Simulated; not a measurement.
Method: PBE (plane waves to 420 eV, PAW).

Electrostatic potential energy of an electron, averaged over planes parallel to the surface, in eV from the Fermi level, for the (111)A surface of zinc-blende CdTe, Cd-terminated, 2x2 with 1 H on 4 top atoms (bottom of the slab: 2 H on 4 bottom sites):

```json
[
 {"z (Å)": "4.15", "V (eV)": "3.62"},
 {"z (Å)": "4.44", "V (eV)": "3.62"},
 {"z (Å)": "4.74", "V (eV)": "3.62"},
 {"z (Å)": "5.04", "V (eV)": "3.62"},
 {"z (Å)": "5.33", "V (eV)": "3.62"},
 {"z (Å)": "5.63", "V (eV)": "3.62"},
 {"z (Å)": "5.93", "V (eV)": "3.62"},
 {"z (Å)": "6.22", "V (eV)": "3.62"},
 {"z (Å)": "6.52", "V (eV)": "3.61"},
 {"z (Å)": "6.81", "V (eV)": "3.60"},
 {"z (Å)": "7.11", "V (eV)": "3.57"},
 {"z (Å)": "7.41", "V (eV)": "3.51"},
 {"z (Å)": "7.70", "V (eV)": "3.35"},
 {"z (Å)": "8.00", "V (eV)": "3.00"},
 {"z (Å)": "8.30", "V (eV)": "2.11"},
 {"z (Å)": "8.59", "V (eV)": "1.02"},
 {"z (Å)": "8.89", "V (eV)": "0.39"},
 {"z (Å)": "9.19", "V (eV)": "-0.05"},
 {"z (Å)": "9.48", "V (eV)": "-0.82"},
 {"z (Å)": "9.78", "V (eV)": "-2.07"},
 {"z (Å)": "10.07", "V (eV)": "-3.67"},
 {"z (Å)": "10.37", "V (eV)": "-4.88"},
 {"z (Å)": "10.67", "V (eV)": "-5.44"},
 {"z (Å)": "10.96", "V (eV)": "-4.30"},
 {"z (Å)": "11.26", "V (eV)": "-2.04"},
 {"z (Å)": "11.56", "V (eV)": "0.18"},
 {"z (Å)": "11.85", "V (eV)": "1.75"},
 {"z (Å)": "12.15", "V (eV)": "2.19"},
 {"z (Å)": "12.44", "V (eV)": "1.67"},
 {"z (Å)": "12.74", "V (eV)": "-0.26"},
 {"z (Å)": "13.04", "V (eV)": "-1.41"},
 {"z (Å)": "13.33", "V (eV)": "-0.60"},
 {"z (Å)": "13.63", "V (eV)": "-0.98"},
 {"z (Å)": "13.93", "V (eV)": "-4.15"},
 {"z (Å)": "14.22", "V (eV)": "-6.35"},
 {"z (Å)": "14.52", "V (eV)": "-5.46"},
 {"z (Å)": "14.81", "V (eV)": "-3.47"},
 {"z (Å)": "15.11", "V (eV)": "-1.57"},
 {"z (Å)": "15.41", "V (eV)": "0.49"},
 {"z (Å)": "15.70", "V (eV)": "1.88"},
 {"z (Å)": "16.00", "V (eV)": "2.21"},
 {"z (Å)": "16.30", "V (eV)": "1.60"},
 {"z (Å)": "16.59", "V (eV)": "-0.40"},
 {"z (Å)": "16.89", "V (eV)": "-1.55"},
 {"z (Å)": "17.19", "V (eV)": "-0.78"},
 {"z (Å)": "17.48", "V (eV)": "-1.33"},
 {"z (Å)": "17.78", "V (eV)": "-4.49"},
 {"z (Å)": "18.07", "V (eV)": "-6.59"},
 {"z (Å)": "18.37", "V (eV)": "-5.56"},
 {"z (Å)": "18.67", "V (eV)": "-3.51"},
 {"z (Å)": "18.96", "V (eV)": "-1.58"},
 {"z (Å)": "19.26", "V (eV)": "0.43"},
 {"z (Å)": "19.56", "V (eV)": "1.64"},
 {"z (Å)": "19.85", "V (eV)": "1.82"},
 {"z (Å)": "20.15", "V (eV)": "1.02"},
 {"z (Å)": "20.44", "V (eV)": "-1.29"},
 {"z (Å)": "20.74", "V (eV)": "-3.42"},
 {"z (Å)": "21.04", "V (eV)": "-3.54"},
 {"z (Å)": "21.33", "V (eV)": "-3.62"},
 {"z (Å)": "21.63", "V (eV)": "-5.18"},
 {"z (Å)": "21.93", "V (eV)": "-5.66"},
 {"z (Å)": "22.22", "V (eV)": "-3.51"},
 {"z (Å)": "22.52", "V (eV)": "-0.97"},
 {"z (Å)": "22.81", "V (eV)": "0.22"},
 {"z (Å)": "23.11", "V (eV)": "0.92"},
 {"z (Å)": "23.41", "V (eV)": "1.55"},
 {"z (Å)": "23.70", "V (eV)": "2.22"},
 {"z (Å)": "24.00", "V (eV)": "2.73"},
 {"z (Å)": "24.30", "V (eV)": "2.89"},
 {"z (Å)": "24.59", "V (eV)": "2.86"},
 {"z (Å)": "24.89", "V (eV)": "3.10"},
 {"z (Å)": "25.19", "V (eV)": "3.28"},
 {"z (Å)": "25.48", "V (eV)": "3.35"},
 {"z (Å)": "25.78", "V (eV)": "3.38"},
 {"z (Å)": "26.07", "V (eV)": "3.39"},
 {"z (Å)": "26.37", "V (eV)": "3.40"},
 {"z (Å)": "26.67", "V (eV)": "3.40"},
 {"z (Å)": "26.96", "V (eV)": "3.40"},
 {"z (Å)": "27.26", "V (eV)": "3.40"},
 {"z (Å)": "27.56", "V (eV)": "3.40"},
 {"z (Å)": "27.85", "V (eV)": "3.40"},
 {"z (Å)": "28.15", "V (eV)": "3.40"},
 {"z (Å)": "28.44", "V (eV)": "3.40"},
 {"z (Å)": "28.74", "V (eV)": "3.40"},
 {"z (Å)": "29.04", "V (eV)": "3.40"}
]
```

Slab: 35 atoms, 16.0 Å thick at the start with caps and adatoms; k 3x3x1, smearing 0.025 eV, dipole-corrected; 8 atoms held, the rest relaxed; start symmetry kept, larger cells not searched; spin-polarised, no spin-orbit, no U. The slab shows no gap over 0.04 eV on its mesh. The starting moment vanished. It is one candidate, not shown to be the stable structure of the face.

The vacuum level lies 3.40 eV above the Fermi level over the top face and 3.62 eV above it under the bottom face.
